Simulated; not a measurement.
**Response to strain in Mg2Ge**

Base system: Mg₂Ge in the anti-fluorite structure (space group Fm-3m, No. 225; a = 6.421 Å). Axes: x, y, z lie along the cube axes.

Strains are applied to the cell and any free atomic positions relax.

Computed with PBE/PAW, no SOC.

Computed cases, in order: uniaxial strain ε_zz = −3.70 %; the unstrained base; uniaxial strain ε_zz = +0.77 %; uniaxial strain ε_zz = +1.51 %.

**Question.** Between which two neighbouring cases does the band gap open or close?

**Answer.** Between uniaxial strain ε_zz = −3.70 % (zero) and the unstrained base (0.17 eV). The whole series: uniaxial strain ε_zz = −3.70 %: zero; the unstrained base: 0.17 eV; uniaxial strain ε_zz = +0.77 %: 0.15 eV; uniaxial strain ε_zz = +1.51 %: 0.14 eV.

The mesh was chosen for an insulator and is coarse for the gapless case. Stability against distortions was not tested. All final runs are without spin polarisation. A zero or small gap of Mg2Ge can be the functional's error rather than a property of the material.
